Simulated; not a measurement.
Start of a relaxation of PtS2 on PtS2 (PtS2 octahedral (1T); facing S atop S, which symmetry holds and which is mostly a maximum against sliding):

```yaml
crystal:
  lattice:
    - [3.54132, 0.00000, 0.00000]
    - [-1.77066, 3.06688, 0.00000]
    - [0.00000, 0.00000, 26.02000]
  atoms:
    - { symbol: S, position: [0.66667, 0.33333, 0.34589] }
    - { symbol: Pt, position: [0.00000, 0.00000, 0.39316] }
    - { symbol: S, position: [0.33333, 0.66667, 0.44043] }
    - { symbol: S, position: [0.33333, 0.66667, 0.55957] }
    - { symbol: Pt, position: [0.00000, 0.00000, 0.60684] }
    - { symbol: S, position: [0.66667, 0.33333, 0.65411] }
```

Level of theory: PBE+D3(BJ) (plane waves to 420 eV, PAW). Scalar-relativistic, without spin–orbit coupling. Its k-point mesh 9×9×1, Fermi–Dirac width 0.01 eV. A dipole correction is on.

Held fixed: the whole cell; free forces relaxed under 0.012 eV/Å.

Q: What does it relax into, and how much energy is released?

A: The energy falls by 0.065 eV, and the end has space group P-6m2, which the start had and the run cannot lower; the largest move of an atom within the cell is 0.238 Å (S1).

```yaml
crystal:
  lattice:
    - [3.54132, 0.00000, 0.00000]
    - [-1.77066, 3.06688, 0.00000]
    - [0.00000, 0.00000, 26.02000]
  atoms:
    - { symbol: S, position: [0.66667, 0.33333, 0.33675] }
    - { symbol: Pt, position: [0.00000, 0.00000, 0.38451] }
    - { symbol: S, position: [0.33333, 0.66667, 0.43212] }
    - { symbol: S, position: [0.33333, 0.66667, 0.56788] }
    - { symbol: Pt, position: [0.00000, 0.00000, 0.61549] }
    - { symbol: S, position: [0.66667, 0.33333, 0.66325] }
```
